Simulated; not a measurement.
wurtzite ZnS, (0001) cell (ZnS held in this type, which need not be the stable form), on its own PBE lattice.

```
CELL_PARAMETERS angstrom
      3.84492     0.00000     0.00000
     -1.92246     3.32980     0.00000
      0.00000     0.00000     6.30415
ATOMIC_POSITIONS crystal
  Zn 0.33333 0.66667 0.00066
  S  0.33333 0.66667 0.37534
  Zn 0.66667 0.33333 0.50066
  S  0.66667 0.33333 0.87534
```

Values marked by level come from PBE (plane waves to 420 eV, PAW); r2SCAN (plane waves to 500 eV, PAW); PBE with spin-orbit coupling (plane waves to 420 eV, PAW); HSE06 (plane waves to 420 eV, PAW); HSE06 with spin-orbit coupling (plane waves to 420 eV, PAW). Geometries and values that name no level are of the first. Values not marked SOC have no spin–orbit coupling; PBE gaps are too small against experiment. Its k-point mesh 9×9×5, Fermi–Dirac width 0.01 eV. HSE06 ran on meshes of its own (6×6×3); its edges and gaps are taken over the mesh and over extra points off it, mostly where PBE has its edges.

All levels ran on one geometry.

```
level       mesh  gap (eV)  valence edge over the mean potential (eV)  conduction edge (eV)
---------  -----  --------  -----------------------------------------  --------------------
PBE        9×9×5      2.08                                       2.20                  4.28
r2SCAN     9×9×5      2.64                                       1.92                  4.57
HSE06      6×6×3      3.29                                       1.48                  4.77
PBE+SOC    9×9×5      2.06                                       2.22                  4.28
HSE06+SOC  6×6×3      3.27                                       1.50                  4.77
```
